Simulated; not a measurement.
## hcp Ru (1 0 0) on Si0.75Ge0.25, ordered (0 0 1), Sb on 3 of 6 substrate sites at each interface (film strained to the substrate, started from cuts of the bulks and a machine-learned relaxation; slabs Ge14Si46Sb6 and Ru64, which can lie off the formulas)

A periodic stack without vacuum, hcp Ru (1 0 0) on Si0.75Ge0.25, ordered (0 0 1), Sb on 3 of 6 substrate sites at each interface (film strained to the substrate, started from cuts of the bulks and a machine-learned relaxation; slabs Ge14Si46Sb6 and Ru64, which can lie off the formulas): substrate slab Ge14Si46Sb6, film Ru64, surface cells [[0, -1], [3, -1]] and [[2, 0], [2, 4]], film strained by -3.3 and +1.6 %, outermost planes GeSi/GeSi and Ru/Ru as cut, which need not be the usual terminations and can put a slab off its formula.

The start was prepared with a machine-learned potential, and the result is one local minimum, with the in-plane cell held and forces under 0.04 eV/Å; the film can end far from its bulk form.

Calculation: PBE (plane waves to 420 eV, PAW). Spin–orbit coupling is left out; the runs are not spin-polarised. Its k-point mesh 5×2×1, Fermi–Dirac width 0.05 eV.

```
Quantity                                                                                   Result
--------------------------------------------------------------------------------  ---------------
interface area                                                                            91.9 Å²
period                                                                                    24.07 Å
heights between the nearest atoms of the two slabs at the two interfaces          0.90 and 1.07 Å
Ru–Si contacts across the interfaces within 1.22 times the sum of covalent radii  41, mean 2.56 Å
Ru–Sb contacts across the interfaces within 1.22 times the sum of covalent radii  28, mean 2.92 Å
Ge–Ru contacts across the interfaces within 1.22 times the sum of covalent radii   7, mean 2.60 Å
hole barrier (PBE, at the middle of a substrate layer that carries a field)               0.14 eV
electron barrier (PBE, at the middle of a substrate layer that carries a field)           0.24 eV
slope of the mean potential energy in the substrate                                +1.3 MV/cm × e
```

```
CELL_PARAMETERS angstrom
      5.52792     0.00261     0.26144
      5.52006    16.60536     0.04290
      1.69645     3.69008    24.12756
ATOMIC_POSITIONS crystal
  Ge 0.05009 0.96626 0.13717
  Ge 0.66530 0.26212 0.13831
  Ge 0.36989 0.63294 0.12972
  Si 0.43409 0.15922 0.13070
  Si 0.05084 0.47155 0.13702
  Si 0.67201 0.78117 0.13180
  Sb 0.66083 0.97019 0.06817
  Sb 0.29714 0.37597 0.03671
  Ge 0.84069 0.64084 0.02792
  Si 0.75915 0.15889 0.02314
  Sb 0.72530 0.46376 0.06167
  Si 0.17854 0.89581 0.02966
  Si 0.11293 0.05305 0.05436
  Si 0.83229 0.30862 0.04625
  Si 0.43686 0.74754 0.06086
  Si 0.30020 0.16107 0.03244
  Si 0.22292 0.55940 0.07196
  Si 0.81933 0.82330 0.04110
  Ge 0.98375 0.91837 0.35772
  Ge 0.62516 0.25242 0.36715
  Ge 0.31607 0.58283 0.36251
  Si 0.30984 0.08418 0.36530
  Si 0.97365 0.42076 0.36394
  Si 0.63103 0.75541 0.36019
  Si 0.69488 0.04717 0.19013
  Si 0.36171 0.36778 0.18982
  Si 0.01459 0.70375 0.18846
  Si 0.04165 0.19882 0.19100
  Si 0.69171 0.53893 0.19144
  Si 0.37062 0.86574 0.18976
  Ge 0.51099 0.94685 0.24416
  Ge 0.16250 0.27673 0.25043
  Ge 0.84233 0.60874 0.24999
  Si 0.85189 0.10941 0.25097
  Si 0.51181 0.44076 0.24639
  Si 0.16789 0.77469 0.24554
  Si 0.16584 0.01609 0.30539
  Si 0.81111 0.35009 0.30894
  Si 0.48371 0.68344 0.30435
  Si 0.49035 0.17939 0.30693
  Si 0.16507 0.51001 0.30479
  Si 0.82279 0.84695 0.30182
  Sb 0.94126 0.86494 0.57382
  Sb 0.79557 0.11881 0.57528
  Ge 0.43613 0.54672 0.56934
  Si 0.44311 0.03662 0.55907
  Sb 0.95533 0.37135 0.57418
  Si 0.94765 0.61823 0.58872
  Si 0.63884 0.98505 0.41766
  Si 0.26561 0.32779 0.42524
  Si 0.95875 0.66369 0.41461
  Si 0.94872 0.15261 0.42314
  Si 0.63370 0.48960 0.42347
  Si 0.27975 0.82300 0.41848
  Ge 0.47664 0.88305 0.47584
  Ge 0.01768 0.24277 0.48191
  Ge 0.76200 0.57681 0.47774
  Si 0.79200 0.04849 0.47812
  Si 0.42551 0.40069 0.48052
  Si 0.07324 0.73515 0.47561
  Si 0.16382 0.97569 0.52843
  Si 0.61675 0.29897 0.55585
  Si 0.41080 0.68603 0.53515
  Si 0.21972 0.17543 0.56799
  Si 0.12415 0.49889 0.53245
  Si 0.69958 0.76412 0.54375
  Ru 0.14178 0.97798 0.63197
  Ru 0.64462 0.97137 0.64251
  Ru 0.40429 0.22772 0.63008
  Ru 0.12987 0.47620 0.63669
  Ru 0.89294 0.22582 0.64123
  Ru 0.64834 0.46567 0.64644
  Ru 0.38658 0.72832 0.62630
  Ru 0.87748 0.72978 0.63980
  Ru 0.75290 0.09162 0.68106
  Ru 0.25830 0.09230 0.67480
  Ru 0.02425 0.33850 0.67962
  Ru 0.73739 0.59426 0.67577
  Ru 0.49519 0.34108 0.67668
  Ru 0.25236 0.59490 0.67091
  Ru 0.02429 0.84267 0.67844
  Ru 0.48977 0.84381 0.67528
  Ru 0.86801 0.95410 0.74078
  Ru 0.36279 0.95476 0.74009
  Ru 0.11657 0.20263 0.74128
  Ru 0.86197 0.45496 0.73906
  Ru 0.60967 0.20351 0.74197
  Ru 0.35572 0.45538 0.73901
  Ru 0.11617 0.70497 0.73744
  Ru 0.60670 0.70532 0.73892
  Ru 0.47544 0.07186 0.77400
  Ru 0.98108 0.07191 0.77379
  Ru 0.72716 0.32226 0.77204
  Ru 0.46995 0.57317 0.77168
  Ru 0.23081 0.32236 0.77342
  Ru 0.97499 0.57403 0.77045
  Ru 0.72918 0.82303 0.77171
  Ru 0.23249 0.82293 0.77323
  Ru 0.58788 0.93353 0.83880
  Ru 0.08325 0.93396 0.84002
  Ru 0.83429 0.18399 0.83945
  Ru 0.58248 0.43423 0.83758
  Ru 0.33136 0.18381 0.83896
  Ru 0.07463 0.43526 0.83770
  Ru 0.83234 0.68486 0.83773
  Ru 0.33357 0.68525 0.83688
  Ru 0.19955 0.05173 0.87286
  Ru 0.69801 0.05233 0.87233
  Ru 0.44249 0.30231 0.87099
  Ru 0.19744 0.55431 0.86984
  Ru 0.94826 0.30246 0.87166
  Ru 0.68959 0.55404 0.86895
  Ru 0.44615 0.80184 0.87148
  Ru 0.95226 0.80264 0.87136
  Ru 0.31170 0.91327 0.93505
  Ru 0.80181 0.91283 0.93776
  Ru 0.54679 0.16299 0.93812
  Ru 0.29360 0.41853 0.93018
  Ru 0.05068 0.16420 0.93628
  Ru 0.79126 0.41852 0.93367
  Ru 0.53714 0.66195 0.93476
  Ru 0.06586 0.66427 0.93359
  Ru 0.92185 0.02939 0.97547
  Ru 0.41332 0.03195 0.97434
  Ru 0.15731 0.28519 0.97284
  Ru 0.90507 0.53441 0.96715
  Ru 0.66283 0.28647 0.96706
  Ru 0.39752 0.53003 0.97729
  Ru 0.17668 0.78130 0.97851
  Ru 0.67128 0.77738 0.97002
```
